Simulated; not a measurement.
Take TaC in the rock salt structure (space group Fm-3m, No. 225; a = 4.462 Å) as the base. Axes: x, y, z lie along the cube axes.

The values are results of plane-wave PAW DFT at the r2SCAN level (unnamed code 500 eV), spin-orbit coupling left out, not measurements.

Strains are applied to the cell and any free atomic positions relax.

One change was made to it. Results:

| quantity | base | after |
|---|---|---|
| energy relative to the base (free energy F) | 0 meV/atom | +6.5 meV/atom |
| pressure (mean of the normal stresses, compression positive) | 0.0 GPa | 6.3 GPa |

### Question
Name the change that was made.
(A) strain tensor (xx, yy, zz, yz, xz, xy) = (−0.55, −0.73, −0.48, −0.70, −0.58, +0.51) %
(B) strain tensor (xx, yy, zz, yz, xz, xy) = (+1.42, +0.10, +0.17, +0.88, +0.44, +0.03) %
(C) isotropic strain −1.01 %
(D) isotropic strain +0.60 %

### Answer
A, strain tensor (xx, yy, zz, yz, xz, xy) = (−0.55, −0.73, −0.48, −0.70, −0.58, +0.51) %. For comparison, the pressure in the other runs: isotropic strain −1.01 % gives 11.0 GPa; isotropic strain +0.60 % gives -5.9 GPa; strain tensor (xx, yy, zz, yz, xz, xy) = (+1.42, +0.10, +0.17, +0.88, +0.44, +0.03) % gives -5.4 GPa.

Without a gap, meshes like the base's 18×18×18 leave anisotropic stresses uncertain by several tenths of a GPa, and small strain energies with them. Whether these cells are dynamically stable was not tested. All final runs are without spin polarisation. An odd electron count without spin: TaC.
